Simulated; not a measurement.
## PBE against PBEsol: WSi2, x(C) = 0.5, 6 atoms, P4/nmm

The reference is WSi$_{2}$ (space group I4/mmm, No. 139; a = 3.229 Å, c = 7.867 Å).

(Cell as relaxed with PBE.)

Levels (PAW): PBE (420 eV, spin-orbit coupling left out); PBEsol (420 eV, spin-orbit coupling left out).

Each level relaxes its own structure.

```csv
base,PBE,PBEsol
volume per atom,13.67 Å³,13.36 Å³
lattice parameter a,3.229 Å,3.203 Å
band gap,zero,zero
```

Modification: C replaces 50.0 % of the Si, ordered in a cell of 6 atoms (starting symmetry P4/nmm) and fully relaxed.

| quantity | PBE | PBEsol |
|---|---|---|
| volume per atom | 11.12 Å³ | [?] |
| mixing energy (to 0.01 eV only: unlike meshes or grids) (against an end that may be hypothetical) | +0.05 eV/atom | [?] |
| band gap | zero | [?] |

What does PBEsol give?


- volume per atom, PBEsol: 10.87 Å³
- mixing energy (to 0.01 eV only: unlike meshes or grids) (against an end that may be hypothetical), PBEsol: +0.04 eV/atom
- band gap, PBEsol: zero

PBE's volume per atom lies 0.256 Å³ above PBEsol's (2.4 %); the two agree on the band gap. Neither level is exact; PBEsol is the comparison here, not a measurement.

Each cell is one ordered arrangement of few atoms, which overstates ordering effects compared with a random alloy. Whether these cells are dynamically stable was not tested. The final runs are not spin-polarised. WC2 changed shape or symmetry markedly on relaxing and may have left the parent's structure type.
